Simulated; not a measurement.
Starting geometry of a relaxation of a model of amorphous Si26O36C8, as a machine-learned potential (CHGNet) left it. It is a model cell: composition and starting density were chosen by hand, and all elements were melted together.

```
CELL_PARAMETERS angstrom
     10.26784     0.00000     0.00000
      0.00000    10.26784     0.00000
      0.00000     0.00000    10.26784
ATOMIC_POSITIONS crystal
  Si 0.50259 0.66672 0.96556
  Si 0.46434 0.24443 0.40110
  Si 0.54916 0.11850 0.73430
  Si 0.26164 0.53199 0.66821
  Si 0.69237 0.48166 0.82292
  Si 0.55007 0.49586 0.56652
  Si 0.56346 0.79160 0.57627
  Si 0.33138 0.06749 0.96879
  Si 0.15425 0.89649 0.26719
  Si 0.45485 0.71665 0.36938
  Si 0.03349 0.88880 0.01419
  Si 0.93731 0.04670 0.38114
  Si 0.98422 0.26008 0.59644
  Si 0.95645 0.67457 0.64481
  Si 0.67478 0.10342 0.23603
  Si 0.29216 0.86808 0.86610
  Si 0.94083 0.50467 0.41344
  Si 0.25638 0.25129 0.73934
  Si 0.83843 0.88111 0.80356
  Si 0.23018 0.51297 0.42291
  Si 0.74329 0.64354 0.37955
  Si 0.25787 0.90268 0.55322
  Si 0.02761 0.88047 0.58862
  Si 0.56767 0.25305 0.00105
  Si 0.59217 0.81249 0.20732
  Si 0.33577 0.43434 0.07112
  O  0.42257 0.54082 0.64896
  O  0.95166 0.40375 0.53330
  O  0.73500 0.75644 0.26899
  O  0.86103 0.22950 0.85494
  O  0.13537 0.23058 0.63271
  O  0.29864 0.89014 0.70739
  O  0.87380 0.64199 0.49028
  O  0.92902 0.16706 0.48151
  O  0.60201 0.96958 0.19630
  O  0.95978 0.95353 0.72151
  O  0.07955 0.03615 0.31091
  O  0.88841 0.85854 0.95477
  O  0.14418 0.82913 0.91562
  O  0.00701 0.54655 0.01508
  O  0.52204 0.38129 0.46248
  O  0.03944 0.17466 0.06763
  O  0.24112 0.15391 0.86765
  O  0.38605 0.74323 0.89259
  O  0.51793 0.12901 0.90453
  O  0.33310 0.61659 0.34749
  O  0.82527 0.07066 0.27144
  O  0.63236 0.36232 0.91062
  O  0.41158 0.82640 0.49210
  O  0.08102 0.53377 0.34905
  O  0.80756 0.50361 0.32163
  O  0.83589 0.72767 0.74105
  O  0.92050 0.91325 0.46549
  O  0.58769 0.76240 0.05793
  O  0.29934 0.05297 0.49223
  O  0.44091 0.55338 0.05656
  O  0.04943 0.82591 0.16071
  O  0.60068 0.60799 0.85664
  O  0.43176 0.30356 0.06443
  O  0.60197 0.17145 0.35733
  O  0.67210 0.19973 0.10788
  O  0.66449 0.45058 0.66749
  C  0.10118 0.50044 0.97159
  C  0.40326 0.18429 0.65704
  C  0.59187 0.64427 0.47319
  C  0.04631 0.06625 0.03531
  C  0.24912 0.41666 0.80035
  C  0.38275 0.14595 0.52858
  C  0.89001 0.25046 0.74678
  C  0.21514 0.44702 0.93377
```

These are PBE, scalar-relativistic without spin-orbit coupling (plane waves to 420 eV, PAW) values and carry that method's errors. Sampling: the zone centre alone; Fermi-Dirac width 0.02 eV; no spin polarisation. The cell may change its shape at fixed volume.

Cut-offs for bonds: Si-Si 2.60 Å, Si-O 1.90 Å, Si-C 2.19 Å, O-O 1.58 Å, O-C 1.56 Å, C-C 1.78 Å. Two cations that share two anions don't count as bonded, nor two that share one unless they lie closer than Si-Si 2.38 Å, Si-C 2.00 Å, C-C 1.63 Å.

Problem. What does the relaxation do?

Solution. The energy falls by 185 meV/atom in 85 steps, and the largest force component goes from 1.97 to 0.026 eV/Å. Self-consistency was reached. Stress components of up to 0.6 GPa stay. Mean coordination at one set of cut-offs (metal atoms count anions alone where O, N, F or Cl are present): Si 3.42 to 3.77, O 1.97 to 1.92, C 2.75 to 2.88. A later run seeded with moments kept them.

Problem. How do the atoms move (Å, apart from the cell's own change and a common shift)?

Solution. 
| atom | dx | dy | dz |
|---|---|---|---|
| O30 | 0.99 | 2.31 | -0.30 |
| O42 | -0.96 | -0.25 | -1.67 |
| Si9 | -0.41 | 1.53 | -0.98 |
| Si7 | 0.85 | 1.11 | 0.94 |
| Si20 | 0.52 | -0.66 | -1.35 |
| C69 | -0.11 | 1.47 | 0.16 |
| Si3 | -0.74 | -0.99 | 0.55 |
| O60 | -1.18 | -0.16 | -0.53 |
| O33 | 1.28 | 0.01 | -0.15 |
| O27 | -0.82 | -0.51 | -0.76 |
| O47 | -0.71 | 0.33 | 0.84 |
| O37 | -0.62 | 0.88 | -0.24 |
| O49 | -0.88 | -0.30 | -0.56 |
| Si8 | -1.03 | 0.02 | 0.18 |
| Si14 | 0.91 | 0.23 | -0.33 |
| O50 | 0.31 | -0.81 | -0.44 |
| O57 | 0.09 | 0.86 | -0.31 |
| C66 | -0.24 | 0.04 | -0.86 |
| O62 | -0.81 | -0.18 | 0.29 |
| O28 | 0.86 | -0.02 | 0.07 |
| O52 | 0.79 | -0.24 | -0.23 |
| O43 | 0.11 | 0.61 | 0.58 |
| O58 | 0.52 | -0.45 | 0.43 |
| O31 | -0.19 | -0.02 | 0.76 |
| O55 | 0.72 | -0.24 | 0.14 |
| O51 | 0.40 | -0.19 | 0.56 |
| O40 | -0.03 | 0.48 | 0.50 |
| Si12 | -0.31 | 0.52 | 0.27 |
| O48 | 0.24 | -0.60 | -0.04 |
| Si17 | 0.63 | -0.10 | 0.08 |
| Si5 | -0.15 | -0.59 | -0.06 |
| O32 | 0.17 | -0.52 | -0.21 |
| Si21 | -0.27 | -0.52 | 0.02 |
| O34 | -0.12 | 0.27 | 0.50 |
| C65 | -0.27 | -0.50 | -0.06 |
| Si2 | -0.50 | 0.19 | 0.18 |
| O53 | 0.31 | 0.44 | -0.11 |
| O41 | 0.13 | -0.50 | 0.17 |
| O61 | -0.09 | -0.53 | 0.08 |
| Si15 | -0.47 | -0.19 | 0.17 |
| C63 | -0.03 | 0.36 | 0.39 |
| O35 | 0.04 | -0.32 | 0.41 |
| O29 | 0.00 | -0.51 | 0.13 |
| Si6 | -0.37 | -0.32 | -0.09 |
| Si19 | 0.09 | -0.41 | -0.27 |
| Si18 | -0.01 | 0.23 | 0.41 |
| Si13 | -0.02 | 0.30 | 0.35 |
| O44 | 0.44 | -0.06 | -0.06 |
| C64 | -0.20 | -0.28 | 0.30 |
| Si11 | -0.03 | 0.05 | -0.43 |
| Si24 | 0.07 | -0.41 | -0.05 |
| Si16 | 0.35 | -0.04 | -0.22 |
| Si4 | -0.29 | 0.11 | 0.26 |
| O46 | -0.03 | -0.28 | -0.25 |
| O45 | 0.12 | -0.34 | 0.12 |
| Si1 | 0.29 | -0.18 | 0.16 |
| C70 | -0.03 | 0.26 | 0.27 |
| C67 | 0.03 | 0.27 | 0.25 |
| Si23 | 0.18 | 0.29 | -0.11 |
| Si10 | -0.20 | -0.28 | 0.02 |
| O38 | 0.03 | -0.23 | -0.26 |
| Si25 | -0.02 | -0.26 | 0.20 |
| O39 | 0.27 | -0.03 | -0.18 |
| C68 | -0.09 | -0.02 | 0.29 |
| Si22 | 0.24 | 0.09 | -0.01 |
| O54 | 0.05 | -0.17 | 0.19 |
| O36 | -0.13 | -0.07 | -0.13 |
| Si26 | 0.13 | 0.07 | 0.06 |
| O59 | 0.10 | -0.02 | -0.10 |
| O56 | 0.11 | -0.03 | 0.07 |
